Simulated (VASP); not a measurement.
## ZrO2: energy against strain

ZrO2 (fluorite, Fm-3m, 11.002 Å³/atom and stress up to 0.28 GPa in the relaxed cell, cube axes along x, y and z) under an equal strain ε along x and y, with z held. r2SCAN in VASP (plane waves, PAW), 600 eV, 10×10×10 Γ-centred mesh, Gaussian smearing 0.05 eV; ions are relaxed, or left where forces stay under 0.02 eV/Å, within the symmetry of each cell.

Here s stands for strain and y for E less E0.

```csv
strain (%),E less E0 (meV/atom)
-2.50,?
-1.00,4.95
-0.50,1.30
0.00,0.00
0.50,1.02
1.00,4.24
```

The 5 complete rows are fitted with a parabola, y against s. Least squares gives y = 0.008 - 0.3400·s + 4.5886·s². Residuals (row less fit): 0.013, -0.025, -0.008, 0.035, -0.017; standard error 0.034 (degrees of freedom: 2). Twice the quadratic coefficient over the volume, 2 × 4.5886 meV × 10⁴ × 0.1602 / 11.002 Å³, is the elastic constants 2(C11 + C12) = 1336 ± 11 GPa (± standard error of the fit, which holds the terms cut off).

**Question.** Predict the withheld y at s = -2.50 from the fit, and compare with the calculation.

**Answer.** y = 0.008 - 0.3400 × (-2.5) + 4.5886 × (-2.5)² = 29.537 meV/atom. The calculation gives 31.00 meV/atom, 1.463 meV/atom above the prediction (4.7 % of the range of y in the table). The row lies outside the fitted rows, so this is an extrapolation. From the scatter of the fitted rows alone, a prediction at this place has a standard error of 0.222 meV/atom, so the miss is 6.6 times that.

A polynomial of degree 3 through the 7 other runs of the series gives 30.95 there, so most of the miss is curvature that the fit leaves out. The primitive cell, held to its symmetry, can neither turn polar nor take up the opposed shifts of oxygen columns that lead to the tetragonal form. ZrO2 is here the high-temperature cubic form, which is unstable at 0 K; the monoclinic form is the stable one. Rows are the converged runs of the series near zero and its far end, less any whose ions stayed unrelaxed beside relaxed ones; series whose fitted rows scatter by over a few per cent of the range, as at a crossing or softening among them, aren't shown in this form. Most that stay on the fit to the last digits aren't either.
